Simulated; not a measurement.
A set of cells, compared by their Bader charge of Ag.

Cell A: AgC16 (Cm), 17 atoms in the cell; this is a structure built by hand that this text hasn't matched to a measured one, k-point mesh 8×8×4 on the run's own vectors.
```
AgC16
1.0
   -4.26707     2.46362    -0.00043
   -4.26707    -2.46362    -0.00043
   -1.42154     0.00000     9.51413
C Ag
16 1
Direct
  0.00406   0.00406   0.96962
  0.17069   0.17069   0.96903
  0.89714   0.89714   0.61262
  0.06357   0.06357   0.61324
  0.00406   0.50366   0.96959
  0.17086   0.67045   0.96962
  0.89713   0.39674   0.61258
  0.06394   0.56352   0.61263
  0.50366   0.00406   0.96959
  0.67045   0.17086   0.96962
  0.39674   0.89713   0.61258
  0.56352   0.06394   0.61263
  0.50403   0.50403   0.96897
  0.67046   0.67046   0.96958
  0.39691   0.39691   0.61319
  0.56354   0.56354   0.61259
  0.78595   0.78595   0.29114
```

Cell B: AgC8 (P-6m2), 9 atoms in the cell; this is a structure built by hand that this text hasn't matched to a measured one, k-point mesh 8×8×8 on the run's own vectors.
```
CELL_PARAMETERS angstrom
     -5.32172     0.00000     0.00000
      0.00000     2.47080     4.27955
      0.00000     2.47080    -4.27955
ATOMIC_POSITIONS crystal
  C  0.00000 0.01683 0.98317
  C  0.00000 0.18334 0.81666
  C  0.00000 0.51588 0.98127
  C  0.00000 0.68382 0.81666
  C  0.00000 0.01873 0.48412
  C  0.00000 0.18334 0.31618
  C  0.00000 0.51588 0.48412
  C  0.00000 0.68350 0.31650
  Ag 0.50000 0.68351 0.31649
```

All numbers come from an electronic-structure code, plane waves with PAW, the program's default PAW set, cutoff 420 eV, 500 eV for r2SCAN. The structures are at rest with PBE+D3(BJ); other levels are single points on them. HSE06 runs on coarser k-point meshes. Some cells are metallic or hold partly filled levels, where a hybrid on a coarse mesh is less sure. Neutral cells, run without spin polarisation, so a possible moment from the half-filled 5s shell of Ag was not tried; Fermi-Dirac smearing of at most 0.05 eV in the solids, energies taken to zero width. The lattices are those relaxed with PBE+D3(BJ), so at other levels the solids can be strained, which adds to the spread. Larger cells are relaxed on a coarser mesh till forces fall under 0.03 eV/Å, which some starts already meet. The structures are the rest points that the relaxations reached, not proven lowest. A dispersion term ran beside these levels; it doesn't touch the electrons. Electrons of density maxima off the nuclei are shared among the atoms. Mean over the atoms, with the range where they differ; positive means electrons lost.

**Question.** Predict the Bader charge of Ag (e) of each cell with HSE06.

**Answer.** 
| system | HSE06 |
|---|---|
| A | 0.10 |
| B | 0.22 |

With HSE06 the value of B exceeds that of A by 0.12 e.

**Question.** Does the picture change with the functional?

**Answer.** 
```
cell   PBE  r2SCAN
----  ----  ------
A     0.10    0.13
B     0.19    0.23
```

With PBE the value of B exceeds that of A by 0.09 e. With r2SCAN the value of B exceeds that of A by 0.1 e.
